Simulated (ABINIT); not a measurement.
**Worked example: self-consistent single point of Ti₃Al (P-6m2, 4 atoms in the cell) in ABINIT**

Method: PBEsol, norm-conserving pseudopotentials (PseudoDojo nc-sr-04 PBEsol standard) (plane waves; ABINIT).

Input as run:

```
# Ti3Al, PseudoDojo nc-sr-04 PBEsol standard
pp_dirpath "./"
pseudos "Ti.upf, Al.upf"
acell 5.5322488073 5.5322488073 17.4352935272
rprim
         1.0000000000    0.0000000005    0.0000000000
        -0.5000000004    0.8660254035    0.0000000000
         0.0000000000    0.0000000000    1.0000000000
natom 4
ntypat 2
znucl 22 13
typat 1 1 1 2
xcart
         1.4637699965    0.8451080025    0.0000000000
        -0.0000000008    1.6902160035    6.9252135524
        -0.0000000008    1.6902160035    2.3011464476
         1.4637699965    0.8451080025    4.6131800000
      Angstrom
ecut 42 Ha
ixc -116133
occopt 7
tsmear 0.136 eV
nband 27
kptopt 1
ngkpt 10 10 3
nshiftk 1
shiftk 0 0 0
nstep 100
toldfe 1.0e-09
prtwf 0
prtden 0
prtvol 1
enunit 2
```

Output, abridged:

```
 Symmetries : space group P-6 m 2 (#187); Bravais hP (primitive hexag.)

 -outvars: echo values of preprocessed input variables --------
            acell      5.5322488073E+00  5.5322488073E+00  1.7435293527E+01 Bohr
             ecut      4.20000000E+01 Hartree
           enunit           2
              ixc     -116133
         kptrlatt       10    0    0      0   10    0      0    0    3
          kptrlen      5.23058806E+01
            natom           4
            nband          27
            ngfft          36      36     108
             nkpt          28
            nstep         100
             nsym          12
           ntypat           2
           occopt           7
            rprim      1.0000000000E+00  5.0000000000E-10  0.0000000000E+00
                      -5.0000000040E-01  8.6602540350E-01  0.0000000000E+00
                       0.0000000000E+00  0.0000000000E+00  1.0000000000E+00
          spgroup         187
           toldfe      1.00000000E-09 Hartree
           tsmear      4.99790825E-03 Hartree
            typat      1  1  1  2
             xred      6.6666666957E-01  3.3333333481E-01  2.1855319776E-09
                       3.3333333624E-01  6.6666666814E-01  7.5059000328E-01
                       3.3333333624E-01  6.6666666814E-01  2.4941000109E-01
                       6.6666666957E-01  3.3333333481E-01  5.0000000219E-01
            znucl       22.00000   13.00000

== DATASET  1 ==================================================================

 Real(R)+Recip(G) space primitive vectors, cartesian coordinates (Bohr,Bohr^-1):
 R(1)=  5.5322488  0.0000000  0.0000000  G(1)=  0.1807583  0.1043609  0.0000000
 R(2)= -2.7661244  4.7910680  0.0000000  G(2)= -0.0000000  0.2087217  0.0000000
 R(3)=  0.0000000  0.0000000 17.4352935  G(3)=  0.0000000  0.0000000  0.0573549
 Unit cell volume ucvol=  4.6212909E+02 bohr^3
 Angles (23,13,12)=  9.00000000E+01  9.00000000E+01  1.20000000E+02 degrees

 getcut: wavevector=  0.0000  0.0000  0.0000  ngfft=  36  36 108
         ecut(hartree)=     42.000   => boxcut(ratio)=   2.12327

12 -116133 2 -1 1586                          pspcod,pspxc,lmax,lloc,mmax
     nproj     2     2     2

12 -116133 2 -1 1876                          pspcod,pspxc,lmax,lloc,mmax
     nproj     2     2     2

   1.75471513E+03                                ecore*ucvol(ha*bohr**3)

_setup2: Arith. and geom. avg. npw (full set) are    6008.810    6008.780

--- !BeginCycle
solver: {iscf: 7, nstep: 100, nline: 4, wfoptalg: 0, }
tolerances: {toldfe: 1.00E-09, }
...

     iter   Etot(hartree)      deltaE(h)  residm     vres2
 ETOT  1  -179.92959031776    -1.799E+02 1.848E-01 1.239E+03
 ETOT  2  -179.80156044816     1.280E-01 6.651E-02 4.863E+03
 ETOT  3  -179.80247276340    -9.123E-04 1.920E-02 1.747E+04
 ETOT  4  -180.23339380514    -4.309E-01 8.861E-03 2.396E+02
 ETOT  5  -180.24085328793    -7.459E-03 5.144E-03 3.978E+00
 ETOT  6  -180.24119154311    -3.383E-04 3.732E-03 4.867E-01
   [... 8 lines left out ...]
 ETOT 15  -180.24127908787    -1.301E-08 5.365E-04 1.087E-05
 ETOT 16  -180.24127909318    -5.308E-09 3.994E-04 1.609E-08
 ETOT 17  -180.24127909516    -1.976E-09 2.912E-04 1.535E-06
 ETOT 18  -180.24127909598    -8.235E-10 3.082E-04 2.243E-07
 ETOT 19  -180.24127909629    -3.084E-10 2.222E-04 6.440E-07

 At SCF step   19, etot is converged :
  for the second time, diff in etot=  3.084E-10 < toldfe=  1.000E-09

 Cartesian components of stress tensor (hartree/bohr^3)
  sigma(1 1)=  1.17559477E-04  sigma(3 2)=  0.00000000E+00
  sigma(2 2)=  1.17559478E-04  sigma(3 1)=  0.00000000E+00
  sigma(3 3)=  1.13272200E-04  sigma(2 1)= -3.17687016E-13

 ----iterations are completed or convergence reached----

 reduced coordinates (array xred) for    4 atoms
       0.666666669574      0.333333334806      0.000000002186
       0.333333336240      0.666666668139      0.750590003281
       0.333333336240      0.666666668139      0.249410001090
       0.666666669574      0.333333334806      0.500000002186
 cartesian forces (eV/Angstrom) at end:
    1      0.00000000000000    -0.00000000000000    -0.00000000000000
    2     -0.00000000000000     0.00000000000000     0.07780136251386
    3     -0.00000000000000     0.00000000000000    -0.07780136251386
    4     -0.00000000000000     0.00000000000000    -0.00000000000000
 frms,max,avg= 3.1762273E-02 7.7801363E-02   0.000E+00  0.000E+00  0.000E+00 e/A
 length scales=  5.532248807300  5.532248807300 17.435293527200 bohr
              =  2.927539981072  2.927539981072  9.226359959671 angstroms
 Fermi (or HOMO) energy (hartree) =   0.33346   Average Vxc (hartree)=  -0.41550
 Eigenvalues (hartree) for nkpt=  28  k points:
 kpt#   1, nband= 27, wtk=  0.00333, kpt=  0.0000  0.0000  0.0000 (reduced coord)
  -1.74221   -1.74042   -1.73819   -0.88368   -0.87441   -0.86362   -0.86239   -0.86239
  -0.86091   -0.86091   -0.85948   -0.85948    0.02390    0.14707    0.15647    0.24264
   0.30547    0.35078    0.36055    0.36371    0.36371    0.36707    0.36707    0.37848
   0.37848    0.41040    0.41047
      occupation numbers for kpt#   1
   2.00000    2.00000    2.00000    2.00000    2.00000    2.00000    2.00000    2.00000
   2.00000    2.00000    2.00000    2.00000    2.00000    2.00000    2.00000    2.00000
   2.00000    0.00000    0.00000    0.00000    0.00000    0.00000    0.00000    0.00000
   0.00000    0.00000    0.00000
 prteigrs : prtvol=0 or 1, do not print more k-points.

 Fermi (or HOMO) energy (eV) =   9.07398   Average Vxc (eV)= -11.30647
 Eigenvalues (   eV  ) for nkpt=  28  k points:
 kpt#   1, nband= 27, wtk=  0.00333, kpt=  0.0000  0.0000  0.0000 (reduced coord)
 -47.40794  -47.35929  -47.29844  -24.04615  -23.79381  -23.50025  -23.46677  -23.46677
 -23.42659  -23.42659  -23.38777  -23.38777    0.65035    4.00192    4.25787    6.60259
   8.31225    9.54534    9.81100    9.89711    9.89711    9.98853    9.98853   10.29903
  10.29909   11.16750   11.16941
 prteigrs : prtvol=0 or 1, do not print more k-points.

--- !EnergyTerms
comment             : Components of total free energy in Hartree
kinetic             :  7.11291805745550E+01
hartree             :  5.55550249183894E+01
xc                  : -2.69794558305977E+01
Ewald energy        : -1.09407302078392E+02
psp_core            :  3.79702379367847E+00
local_psp           : -1.76161202581455E+02
non_local_psp       :  1.82659668171295E+00
internal            : -1.80240134522109E+02
'-kT*entropy'       : -1.14457418089931E-03
total_energy        : -1.80241279096290E+02
total_energy_eV     : -4.90461463290654E+03
band_energy         : -2.22166706221383E+01
...

-Cartesian components of stress tensor (GPa)         [Pressure= -3.4167E+00 GPa]
- sigma(1 1)=  3.45871865E+00  sigma(3 2)=  0.00000000E+00
- sigma(2 2)=  3.45871867E+00  sigma(3 1)=  0.00000000E+00
- sigma(3 3)=  3.33258263E+00  sigma(2 1)= -9.34667313E-09

 Calculation completed.
```

The run converged in 19 iterations.

The starting cell comes from a database of computed structures, without a prior relaxation at this level. It is a model ordering with whole layers of Al between layers of Ti, not the known α₂ phase of Ti₃Al (D0₁₉, P6₃/mmc). Spin polarisation is off. With a pressure of about -3 GPa the cell is away from its equilibrium volume at this level.

Cost on one core of a shared machine: roughly 7 min.
